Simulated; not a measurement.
Consider the energy of one form of SiC over another. The value is E(A) − E(B), in meV per atom.

A: SiC (rock salt, Fm-3m), 2 atoms in the cell; this is a structure built by hand that this text hasn't matched to a measured one, k-point mesh 14×14×14 on the run's own vectors.
```
CSi
1.0
    0.00000     2.02760     2.02760
    2.02760     0.00000     2.02760
    2.02760     2.02760     0.00000
Si C
1 1
Direct
  0.00000   0.00000   0.00000
  0.50000   0.50000   0.50000
```

B: SiC (2H, wurtzite, P6₃mc), 4 atoms in the cell, k-point mesh 12×12×8 on the run's own vectors.
```xyz
4
Lattice="3.0919 0.0000 0.0000 -1.5460 2.6777 0.0000 0.0000 0.0000 5.0742" Properties=species:S:1:pos:R:3 pbc="T T T"
Si     0.0000     1.7851     2.5350
Si     1.5460     0.8926     5.0721
C      0.0000     1.7851     4.4421
C      1.5460     0.8926     1.9050
```

Computed with an electronic-structure code (plane waves, PAW), its PAW set soft_1, cutoff 500 eV. The structures are at rest with PBE; other levels are single points on them. Neutral cells; Fermi-Dirac smearing of at most 0.05 eV in the solids, energies taken to zero width. The lattices are those relaxed with PBE, so at other levels the solids can be strained. A dispersion term (D3(BJ), or D4 for r2SCAN) was computed beside these levels and is taken off wherever the name lacks it. Static lattices, no vibrational contributions. No phonons were computed, so the higher form may be unstable once its symmetry is let go.

Q: What is the computed value (r2SCAN)?

A: 821 meV/atom for A less B, so SiC (2H, wurtzite, P6₃mc) (B) lies lower.

The program is a first-principles code.
